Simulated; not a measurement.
SrO in the rock salt type, held in plane at the (001) lattices named and relaxed along the normal. Left out are strains over 5 % and unequal in-plane strains.

Methods: PBE (plane waves to 420 eV, PAW); r2SCAN (plane waves to 500 eV, PAW); PBE with spin-orbit coupling (plane waves to 420 eV, PAW); HSE06 (plane waves to 420 eV, PAW); HSE06 with spin-orbit coupling (plane waves to 420 eV, PAW). Geometries and values that name no level are of the first. Values not marked SOC have no spin–orbit coupling; PBE gaps are too small against experiment. HSE06 ran on meshes of its own (6×6×4, 5×5×4, 5×5×3); its edges and gaps are taken over the mesh and over extra points off it, mostly where PBE has its edges.

| in-plane lattice of | in-plane strain (%) | strain along the normal (%) |
|---|---|---|
| LiCl | -0.8700 | 0.53 |
| SrO +1 % | 1.000 | withheld |
| SrO +2 % | 2.000 | -1.13 |
| LaN | 2.210 | -1.24 |
| SrO +3 % | 3.000 | -1.64 |
| BaO -3 % | 4.070 | -2.15 |

**Question.** Fit y = a + b x to the rows shown by least squares, with x the second column and y the third, and predict the withheld row.

**Answer.** The fit gives a = 0.014 and b = -0.548, with a root-mean-square miss of 0.045 on the rows shown. At x = 1.000 it predicts -0.53; the run gives -0.58, a miss of +0.05.
